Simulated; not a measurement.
## A computed series for KCl: response to strain

Base system: KCl in the rock salt structure (space group Fm-3m, No. 225).

```xyz
2
Lattice="0.0000 3.1214 3.1214 3.1214 0.0000 3.1214 3.1214 3.1214 0.0000" Properties=species:S:1:pos:R:3 pbc="T T T"
K      0.0000     0.0000     0.0000
Cl     3.1214     3.1214     3.1214
```

Cartesian axes are those of the cell as printed.

Strains are applied to the cell and any free atomic positions relax; under biaxial strain the out-of-plane vector relaxes too.

All numbers come from PBEsol, no spin-orbit coupling.

Candidates:
(a) biaxial strain +1.25 %, plane normal [111], relaxed out of plane
(b) biaxial strain +0.42 %, plane normal [111], relaxed out of plane
(c) biaxial strain −2.50 %, plane normal [111], relaxed out of plane
(d) biaxial strain +0.83 %, plane normal [111], relaxed out of plane

Problem. Order them by out-of-plane strain, highest first.

Solution. (c) biaxial strain −2.50 %, plane normal [111], relaxed out of plane (+2.58 %), (b) biaxial strain +0.42 %, plane normal [111], relaxed out of plane (-0.41 %), (d) biaxial strain +0.83 %, plane normal [111], relaxed out of plane (-0.84 %), (a) biaxial strain +1.25 %, plane normal [111], relaxed out of plane (-1.29 %)

No phonon test of stability was made.
